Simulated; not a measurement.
# Nb: Mo on a Nb site, symmetric start (arrangement A)

Take a 12-atom supercell of Nb in the bcc (W type) structure (space group Im-3m, No. 229; a = 3.3027 Å) at its relaxed geometry as the base.

One thing is altered: a neutral Mo on a Nb site, symmetric start (arrangement A), atoms relaxed at fixed cell.

The values are results of r2SCAN (PAW, scalar-relativistic without spin-orbit coupling), not measurements. Γ-centred 7×7×5 mesh, Fermi–Dirac width 0.05 eV.

| quantity | base | changed | shift |
|---|---|---|---|
| energy gained by relaxation | – | 0.05 eV | – |
| mean distance from the defect site to its nearest host atoms | 2.86 Å | 2.82 Å | -0.04 Å |

The cell is small, so the values are those of an ordered compound at a high defect concentration; dilute-limit values will differ. The defect started on the symmetric site and kept its symmetry, so it may sit on a saddle. The final runs are not spin-polarised. An odd electron count without spin: Nb11Mo. The defect cell is not spin-polarised.
